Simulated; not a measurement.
Pb(Se,Te): Pb₄Se₃Te

A 32-atom cell of Pb(Se,Te) started in the rock salt structure, site fractions Se 0.750, Te 0.250, short-range order -0.06 among the nearest mixed sites (0 is random, a negative value favours unlike neighbours), space group P1 at the end.

The mixing enthalpy is taken against the end members in the rock salt type, relaxed in the same cell and mesh.

All values below come from PBE (plane waves to 420 eV, PAW). Scalar-relativistic, without spin–orbit coupling; with elements this heavy it can move edges by tenths of an eV. Its k-point mesh 3×3×3, Fermi–Dirac width 0.01 eV.

- volume per atom: 31.40 Å³
- Pb–Se bonds (within 1.22 times the sum of covalent radii): 3.134 Å on average, from 3.071 to 3.171 (72)
- Pb–Te bonds (within 1.22 times the sum of covalent radii): 3.221 Å on average, from 3.156 to 3.245 (24)
- mixing enthalpy per site of the mixed sublattice: 26 meV
- departure of the mean lattice parameter from Vegard's line: under 0.15 %, inside the noise of the relaxations
- PBE gap over the mesh and listed points off it: 0.29 eV

```
CELL_PARAMETERS angstrom
     -6.31480     6.30687     6.30770
      6.31427    -6.30495     6.30526
      6.31642     6.30657    -6.30578
ATOMIC_POSITIONS crystal
  Pb 0.00521 0.25532 0.75000
  Pb 0.99992 0.49996 0.50019
  Pb 0.00012 0.75026 0.25002
  Pb 0.23717 0.99373 0.74334
  Pb 0.00569 0.00009 0.00596
  Pb 0.23777 0.24354 0.49396
  Pb 0.24452 0.50001 0.24437
  Pb 0.49235 0.74245 0.74998
  Pb 0.24452 0.74455 0.99966
  Pb 0.49325 0.99320 0.48663
  Pb 0.50022 0.25032 0.24996
  Pb 0.76312 0.50638 0.75668
  Pb 0.50007 0.50562 0.00602
  Pb 0.75593 0.75020 0.49401
  Pb 0.75586 0.00015 0.25560
  Pb 0.76404 0.26400 0.01371
  Se 0.49956 0.74951 0.24891
  Te 0.50022 0.00059 0.99994
  Te 0.50021 0.24990 0.74991
  Se 0.75112 0.50130 0.25096
  Te 0.50027 0.49992 0.50024
  Se 0.75115 0.75041 0.00165
  Te 0.74937 0.99967 0.74993
  Se 0.00067 0.25048 0.25098
  Se 0.75111 0.25034 0.49984
  Se 0.00175 0.50149 0.00098
  Se 0.00045 0.74978 0.75003
  Se 0.24888 0.99894 0.24894
  Se 0.99939 0.99963 0.49916
  Se 0.24963 0.25040 0.00012
  Se 0.24858 0.49925 0.75002
  Se 0.24787 0.74862 0.49832
```
